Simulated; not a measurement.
Troubleshooting the program: a failed run on Ge₂Ru₂Yb (I4/mmm, 5 atoms in the cell). The aim is a self-consistent single point with DFT, PBEsol, plane waves, default PAW files made with PBE.

Cell that was meant: a = 5.7110 Å, b = 5.7110 Å, c = 5.7110 Å, α = 136.85°, β = 136.85°, γ = 62.67°.

Part of the input:

Input:
```yaml
    - { symbol: Ru, position_ang: [0.000000, 2.100029, 2.439042] }
    - { symbol: Ru, position_ang: [2.100029, 0.000000, 2.439042] }
    - { symbol: Yb, position_ang: [0.000000, 0.000000, 0.000000], spin: 1.0 }
basis:
  ecutwfc: 60
kpoints:
  mp_grid:
    grid: [5, 5, 5]
```

The program printed (abridged):

```
SCF iter   1: F=—  HF=-29578.388777 eV  |F-HF|=—  |Δ(HF+E_count)|=         —  Δρ=1.24e0 (↑1.24e0 ↓1.21e0)  dr2=3.78e3  dr2_m=4.47e-1  M=0.282 μB ∫|m|=0.283 μB  β_m=0.30  ethr=3.10e-3  ⟨swp⟩=1.0  Hψ=3282  notcnv=0
Mixer restart at iter 1: flushing history
all-band conjugate gradients solve this SCF's bands
preconditioner: auto → none
   [... lines left out ...]
SCF iter  15: F=-28790.406286 eV  HF=-28790.406286 eV  |F-HF|=4.58e-8  |Δ(HF+E_count)|=   3.45e-7  S|Δr|=    0.00e0  Δρ=2.69e-6 (↑2.66e-6 ↓2.69e-6)  dr2=5.59e-8  dr2_m=1.03e-10  M=0.000 μB ∫|m|=0.000 μB  β_m=1.00  ethr=1.19e-10  ⟨swp⟩=8.9  Hψ=7667  notcnv=0
SCF iter  16: F=-28790.406286 eV  HF=-28790.406286 eV  |F-HF|=1.60e-9  |Δ(HF+E_count)|=   3.22e-8  S|Δr|=    0.00e0  Δρ=8.07e-7 (↑7.71e-7 ↓8.07e-7)  dr2=2.87e-9  dr2_m=3.93e-11  M=0.000 μB ∫|m|=0.000 μB  ethr=6.66e-11  ⟨swp⟩=1.8  Hψ=4606  notcnv=0
Error: refused after 16 iterations: one_centre_occupation = 2.56e0 (threshold 2.00e0); read on the Ru atom at site 3 (counted from 0), in its partial waves of l = 1. The loop had accepted its state. The figure is how many electrons the atom's PAW partial-wave expansion lays in one spin orbital inside its sphere. Of a state that the partial waves describe, at an atom whose sphere does not reach far into another's, it is at most what a level can hold: about one, and more with the corrected tetrahedra; the threshold leaves room over one. Most likely the run has filled a ghost state, a level that the dataset's projectors bind and the atom lacks (a dataset that is sound under one [...]
```

### Question
What is wrong, and how is it fixed?

### Answer
The fault is this: a cutoff meant in Ry typed as a bare number, read as eV. A bare number is read in the key's own unit, and eV, Ry (13.6 eV) and Ha (27.2 eV) lie far apart, so the setting ends up far from the one that was meant. To fix it, convert the value to the unit that the key expects. The run ended without a result after 16 iterations.

The sound input it was made from differs as follows (other fixes are possible):
```diff
-basis:
-  ecutwfc: 60
```

With that input, the run converged in 44 iterations: free energy E − TS (on the zero of these files) -33819.0770 eV; Fermi level (on the code's own zero) 16.31 eV; pressure -0.18 GPa; largest force (vector length) 0.824 eV/Å; size of the cell's spin moment 0.60 μB (DFT, PBEsol, plane waves, default PAW files made with PBE).

On the sound input: the starting cell comes from a database of published, mostly measured structures (it also holds non-ambient and calculated ones), without a prior relaxation at this level. Its lattice was rescaled by a random factor within 2.5 % of one. With one magnetic atom in the cell only a parallel order is possible. With U or open f shells several self-consistent states can exist. The program's pressure includes its estimate of the finite-basis (Pulay) stress.
